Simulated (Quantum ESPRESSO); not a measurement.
**Convergence study of the k-point mesh at a smearing width of 0.05 eV for Ge (R-3m, 2 atoms in the cell)**

```yaml
crystal:
  lattice:
    - [0.00000, 2.84314, 2.84314]
    - [2.84314, 0.00000, 2.84314]
    - [2.84314, 2.84314, 0.00000]
  atoms:
    - { symbol: Ge, position: [0.00508, 0.00508, 0.00508] }
    - { symbol: Ge, position: [0.25000, 0.25000, 0.25000] }
```

Method of the run: PBE, PSlibrary ultrasoft (PBE) pseudopotentials (plane waves; Quantum ESPRESSO).

Base settings: ecutwfc = 30 Ry; ecutrho = 180 Ry; occupations = smearing; smearing = fd; degauss = 0.000734986 Ry; potentials = {Ge: Ge.pbe-n-rrkjus_psl.1.0.0.UPF}; K_POINTS = automatic 8 8 8 0 0 0; conv_thr = 1e-10 Ry; mixing_beta = 0.5.

In this ladder: degauss = 0.0036749 Ry.

The second cell is the first with its lattice scaled by 0.98.

Only quantities that move along the ladder and can be compared are tabulated.

The count of work is k-points × plane waves × bands × iterations; it is no time. Core times come from one kind of shared machine, to one figure; runs under 30 s give none.

The starting cell has typed, rounded lattice constants, without a prior relaxation at this level. Its lattice was rescaled by up to half a per cent. One atom was moved a little off its site on purpose.

Steps (K_POINTS): automatic 4 4 4 0 0 0; automatic 5 5 5 0 0 0; automatic 6 6 6 0 0 0; automatic 8 8 8 0 0 0; automatic 9 9 9 0 0 0; automatic 11 11 11 0 0 0; automatic 13 13 13 0 0 0; automatic 16 16 16 0 0 0; automatic 20 20 20 0 0 0; automatic 24 24 24 0 0 0.

Problem. What is the coarsest K_POINTS that holds the forces within 0.02 eV/Å of the last step, with all finer ones?

Solution. automatic 8 8 8 0 0 0, at 0.049 of the last step's count of work; the step before is off by 0.031 eV/Å.

Problem. What is the coarsest K_POINTS that holds the pressure within 0.05 GPa of the last step, with all finer ones?

Solution. automatic 8 8 8 0 0 0, at 0.049 of the last step's count of work; the step before is off by 0.13 GPa.

Problem. What is the coarsest K_POINTS that holds the energy of the compressed cell less the first within 0.5 meV/atom of the last step, with all finer ones?

Solution. automatic 6 6 6 0 0 0, at 0.024 of the last step's count of work; the step before is off by 0.68 meV/atom.

| K_POINTS | free energy less the last step's (meV/atom) | energy of the compressed cell less the first (meV/atom) | pressure (GPa) | largest difference of a force vector from the last step's (eV/Å) | count of work / last | core time / last (rough) |
|---|---|---|---|---|---|---|
| automatic 4 4 4 0 0 0 | 128.56 | 49.85 | 3.98 | 0.118 | 0.0098 | – |
| automatic 5 5 5 0 0 0 | 50.70 | 46.07 | 3.29 | 0.047 | 0.014 | – |
| automatic 6 6 6 0 0 0 | 22.11 | 45.27 | 3.06 | 0.031 | 0.024 | – |
| automatic 8 8 8 0 0 0 | 5.42 | 45.06 | 2.95 | 0.011 | 0.049 | – |
| automatic 9 9 9 0 0 0 | 2.92 | 45.13 | 2.94 | 0.007 | 0.065 | – |
| automatic 11 11 11 0 0 0 | 0.94 | 45.27 | 2.94 | 0.005 | 0.11 | – |
| automatic 13 13 13 0 0 0 | 0.32 | 45.35 | 2.94 | 0.004 | 0.18 | – |
| automatic 16 16 16 0 0 0 | 0.06 | 45.39 | 2.94 | 0.003 | 0.32 | 0.3 |
| automatic 20 20 20 0 0 0 | 0.00 | 45.40 | 2.93 | 0.001 | 0.60 | 0.8 |
| automatic 24 24 24 0 0 0 | 0.00 | 45.39 | 2.93 | 0.000 | 1.0 | 1 |

The energy difference between the two cells stays within 1 meV/atom of the last step's from automatic 5 5 5 0 0 0 on, the total only from automatic 11 11 11 0 0 0 on: much of the error is common to both cells and cancels.
